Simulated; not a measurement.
# What biaxial strain +0.50 %, plane normal [001], relaxed out of plane does to TiB2

Base system: TiB₂ (space group P6/mmm, No. 191; a = 2.9939 Å, c = 3.1595 Å). Axes: x lies along a and z along c of the hexagonal cell.

Now apply this change: biaxial strain +0.50 %, plane normal [001], relaxed out of plane (Cartesian); in-plane vectors clamped, the third vector and the atoms free.

All numbers come from LDA, spin-orbit coupling left out. k-mesh 13×13×10 (Γ-centred); smearing 0.05 eV (Fermi–Dirac).

- Volume per atom = 8.24 Å³ (base 8.18 Å³)
- Space group = P6/mmm (No. 191) (base P6/mmm (No. 191))
- Shortest interatomic distance = 1.737 Å (base 1.729 Å)
- Pressure (mean of the normal stresses, compression positive) = -2.3 GPa (base 0.0 GPa)
- Band gap = zero (base zero)
- Out-of-plane strain = -0.25 % (rough)
- Mean in-plane stress (compression positive) = -3.5 GPa (rough)

A case with no gap was solved on a k-mesh chosen for an insulator, which is coarse for it. Without a gap, meshes like the base's 13×13×10 leave anisotropic stresses uncertain by several tenths of a GPa, and small strain energies with them. Whether these cells are dynamically stable was not tested. The final runs are not spin-polarised.
